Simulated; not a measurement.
The reference is BeS in the zinc blende structure (space group F-43m, No. 216; a = 4.796 Å). Axes: x, y, z lie along the cube axes.

Structures relaxed with LDA, spin-orbit coupling left out.

Base:

Simulated powder pattern, Cu Kα, λ = 1.54184 Å (kinematic, ideal powder, no thermal factors, no anomalous dispersion; the 10 strongest lines at most, above 2 %, up to 2θ = 90°):

```tsv
2θ (°)	I/Imax (%)	hkl
32.33	100	(111)
37.50	30	(200)
54.08	40	(220)
64.43	34	(311)
67.67	6.1	(222)
80.02	6.4	(400)
88.95	15	(331)
```

One thing is altered: the cell is stretched by 2.00 % along z with no lateral relaxation, atoms relaxed at fixed cell.

After the change:

Simulated powder pattern, Cu Kα, λ = 1.54184 Å (kinematic, ideal powder, no thermal factors, no anomalous dispersion; the 10 strongest lines at most, above 2 %, up to 2θ = 90°):

```
2θ (°)  I/Imax (%)    hkl
------  ----------  -----
32.11          100  (111)
36.74           11  (020)
37.50           20  (200)
53.51           27  (220)
54.08           13  (202)
63.28           12  (131)
64.30           22  (311)
67.17          6.1  (222)
87.92         10.0  (331)
88.84          4.9  (313)
```

The indices refer to the base's conventional cell; one index is shown for lines that coincide. The space group is now I-4m2 (No. 119).

The cells carry an imposed strain or load. Stability against distortions was not tested.
